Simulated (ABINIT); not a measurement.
Checking a run of ABINIT on the (001) slab of Ti (cut from a parent of space group no. 194; 4 atoms in the cell). The aim is a self-consistent single point with DFT, LDA (PW92), plane waves, PAW (JTH v2.0 LDA PAW).

Cell that was meant: a = 2.9313 Å, b = 2.9313 Å, c = 18.9613 Å, α = 90.00°, β = 90.00°, γ = 120.00°.

Part of the input:

```
rprim
         2.9313261254   -0.0000000291    0.0000000000
        -1.4656630375    2.5386029059    0.0000000000
         0.0000000000    0.0000000000   10.4613000000
natom 4
ntypat 1
znucl 22
typat 1 1 1 1
xcart
         0.0000000318    3.1981761359    3.3070162733
         2.7697017954    1.5990880405    7.6920455598
         0.0000000318    3.1981761359   12.0769463478
         2.7697017954    1.5990880405   16.4619756343
ecut 30
pawecutdg 60
ixc 7
```

Output (repeated stretches shortened):

```
 Symmetries : space group P-3 m 1 (#164); Bravais hP (primitive hexag.)

 -outvars: echo values of preprocessed input variables --------
   [... lines left out ...]

 Coarse grid specifications (used for wave-functions):

 getcut: wavevector=  0.0000  0.0000  0.0000  ngfft=  30  30 100
         ecut(hartree)=     30.000   => boxcut(ratio)=   2.05159

 Fine grid specifications (used for densities):

 getcut: wavevector=  0.0000  0.0000  0.0000  ngfft=  40  40 144
         ecut(hartree)=     60.000   => boxcut(ratio)=   2.07089

   4.77536278E+03                                ecore*ucvol(ha*bohr**3)

_setup2: Arith. and geom. avg. npw (full set) are    4122.280    4122.264
--- !BeginCycle
solver: {iscf: 17, nstep: 60, nline: 4, wfoptalg: 10, }
tolerances: {toldfe: 1.00E-09, }
...

     iter   Etot(hartree)      deltaE(h)  residm     nres2
 ETOT  1  -232.56117310189    -2.326E+02 4.379E+00 1.552E+01
 ETOT  2  -234.98153642786    -2.420E+00 2.341E-01 7.668E+01
 ETOT  3  -234.90779397340     7.374E-02 9.472E-02 2.300E+01
 ETOT  4  -234.92555423066    -1.776E-02 3.159E-02 2.621E+01
 ETOT  5  -234.86964089905     5.591E-02 1.073E-02 1.664E+00
   [... 10 lines left out ...]
 ETOT 16  -234.86514561799     3.274E-08 1.301E-04 2.488E-07
 ETOT 17  -234.86514562242    -4.433E-09 4.094E-05 8.226E-07
 ETOT 18  -234.86514562250    -7.688E-11 5.733E-05 7.773E-08
 ETOT 19  -234.86514562288    -3.836E-10 2.196E-05 1.810E-08
 At SCF step   19, etot is converged :
  for the second time, diff in etot=  3.836E-10 < toldfe=  1.000E-09

 Cartesian components of stress tensor (hartree/bohr^3)
  sigma(1 1)=  3.24304203E-04  sigma(3 2)=  0.00000000E+00
  sigma(2 2)=  3.24304204E-04  sigma(3 1)=  0.00000000E+00
  sigma(3 3)=  4.50464435E-04  sigma(2 1)=  9.29837204E-15

 ----iterations are completed or convergence reached----

 reduced coordinates (array xred) for    4 atoms
       0.333333331160      0.666666664488      0.167282999270
       0.666666664493      0.333333331154      0.389096498302
       0.333333331160      0.666666664488      0.610903497330
       0.666666664493      0.333333331154      0.832716996361
 cartesian forces (eV/Angstrom) at end:
   [... lines left out ...]
 Fermi (or HOMO) energy (hartree) =   0.23459   Average Vxc (hartree)=  -0.39056
   [... lines left out ...]
total_energy        : -2.34865143514316E+02
total_energy_eV     : -6.39100557550205E+03
...

-Cartesian components of stress tensor (GPa)         [Pressure= -1.0779E+01 GPa]
- sigma(1 1)=  9.54135747E+00  sigma(3 2)=  0.00000000E+00
- sigma(2 2)=  9.54135748E+00  sigma(3 1)=  0.00000000E+00
- sigma(3 3)=  1.32531190E+01  sigma(2 1)=  2.73567504E-10

 Calculation completed.
```

Problem. Can these results be used? Check the input.

Solution. The run is not sound. The fault is too little vacuum between periodic images. Layers that are a few Å apart interact, so the cell no longer models an isolated surface or sheet. To fix it, widen the vacuum. The run converged in 19 iterations without an error; against the sound input the free energy drops by 222 meV/atom and the largest force goes from 0.790 to 0.336 eV/Å.

The sound input it was made from differs as follows (other fixes are possible):
```diff
-         0.0000000000    0.0000000000   10.4613000000
+         0.0000000000    0.0000000000   18.9613000000
-         0.0000000318    3.1981761359    3.3070162733
-         2.7697017954    1.5990880405    7.6920455598
-         0.0000000318    3.1981761359   12.0769463478
-         2.7697017954    1.5990880405   16.4619756343
+         0.0000000318    3.1981761359   11.3383567557
+         2.7697017954    1.5990880405   15.7233820445
+         0.0000000318    3.1981761359   20.1082819224
+         2.7697017954    1.5990880405   24.4933072112
```

With that input, the run converged in 28 iterations: free energy E − TS -6390.12 eV; Fermi level (on the code's own zero) 1.55 eV; pressure averaged over the cell with its vacuum -5.39 GPa; largest force (vector length) 0.790 eV/Å (DFT, LDA (PW92), plane waves, PAW (JTH v2.0 LDA PAW)).

On the sound input: the starting cell comes from a database of computed structures (which also holds hypothetical and non-ambient phases and stackings), without a prior relaxation at this level. The slab is cut from that crystal, and its faces are unrelaxed. Its lattice was rescaled in the plane by a random factor within 2.5 % of one. Spin polarisation is off. Without a gap this mesh is coarse (it stands for a supercell whose shortest in-plane vector is 15 Å).

These are the values that this program gave, and no reference: the one-centre exchange-correlation terms come from a truncated expansion.
